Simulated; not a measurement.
We consider Al4C3 (R-3m, No. 166), described by PBEsol-D3(BJ) (PAW).

Run with plane-wave cutoff 520 eV, 12×12×12 k mesh, Fermi–Dirac smearing 0.01 eV, scalar-relativistic PAW data made under PBE.

Cell (relaxed at this level):

```xyz
7
Lattice="8.3218 -1.6578 -0.0031 8.3218 1.6578 -0.0031 7.9926 0.0000 2.8495" Properties=species:S:1:pos:R:3 pbc="T T T"
Al     3.2000     0.0000     0.3693
Al    21.4361     0.0000     2.4740
Al     7.2314     0.0000     0.8346
Al    17.4047     0.0000     2.0087
C      5.3373     0.0000     0.6160
C     19.2988     0.0000     2.2273
C      0.0000     0.0000     0.0000
```

Question: Give the computed band gap, smallest direct gap on the k points sampled and direct gap at Γ.

Answer: 
band gap: 1.24 eV (indirect)
smallest direct gap on the k points sampled: 1.93 eV
direct gap at Γ: 3.17 eV

Note: the bulk modulus comes from volumes at which shape and atoms were relaxed.

The computed numbers hold no vibrational or temperature effects.

The program is a first-principles code.
